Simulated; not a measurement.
**Effect of x(Ca) = 0.75, 4 atoms, Cmmm on Ba**

Base system: Ba in the bcc (W type) structure (space group Im-3m, No. 229; a = 5.0687 Å).

The other end (x = 1) is Ca in the bcc (W type) structure (space group Im-3m, No. 229; a model cell): 43.32 Å³/atom, gap zero; this end may not be an ambient phase.

The change: Ca replaces 75.0 % of the Ba, ordered in a cell of 4 atoms (starting symmetry Cmmm) and fully relaxed. It started on a bcc lattice and relaxed to a distorted fcc-like packing with twelve near neighbours per atom. The mixing energy and the volume deviation, taken against bcc Ba and bcc Ca, therefore include this change of lattice as well as the mixing.

Method: Kohn–Sham DFT with the r2SCAN functional, run with PAW and 500 eV plane waves, no SOC. Γ-centred 12×12×4 mesh, Fermi–Dirac width 0.05 eV, for the changed cell.

```tsv
quantity	base	changed	shift
volume per atom	65.11 Å³	48.47 Å³	-16.64 Å³
density	3.50 g/cm³	2.21 g/cm³	-1.296 g/cm³
space group	Im-3m (No. 229)	P4/mmm (No. 123)	–
shortest interatomic distance	439.0 pm	392.3 pm	-46.7 pm
band gap	zero	zero	–
mixing energy (to 0.01 eV only: unlike meshes or grids)	–	+0.02 eV/atom	–
deviation of the volume from the linear (Vegard-type) interpolation	–	-0.6 %	–
```

These are small ordered cells, not random alloys; other orderings at the same x differ. Stability against distortions was not tested. Bcc is not the structure that Ca has at room temperature and ambient pressure.
